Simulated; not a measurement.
Defect migration in TiO2 (Pbca): interstitial Li, charge state +1. The step: Li moves alone to another site; the atom moves 2.14 Å along (0.10, 0.18, 0.22) of the unit cell; the moving atom starts with neighbours O at 1.83, O at 1.87, O at 1.99, O at 2.04, O at 2.23 Å and ends with O at 1.83, O at 1.87, O at 1.99, O at 2.04, O at 2.23 Å. DFT values are from the program (plane-wave PAW, 420 eV unless said) in a cell of 96 host sites, spin-restricted, static, with no finite-size correction. The charge state is imposed; whether it is stable for some Fermi level was not computed. Sites that were not tried may lie lower. For the PBE band: the saddle point's order was not checked, and it lies on a symmetry element of the cell, where a band can be held.

| Level | Forward barrier (eV) | Cost of the band or of the saddle's single point |
|---|---|---|
| CHGNet universal potential (has no charge state), its own band | 0.14 | - |
| PBE, the Γ point alone, band relaxed | 0.15 | very roughly 17 core-minutes |
| PBE, a 2×2×2 k-point mesh shifted by half a step, same geometries | 0.16 | roughly 5 core-minutes |

The program is a quantum-chemistry and plane-wave code.
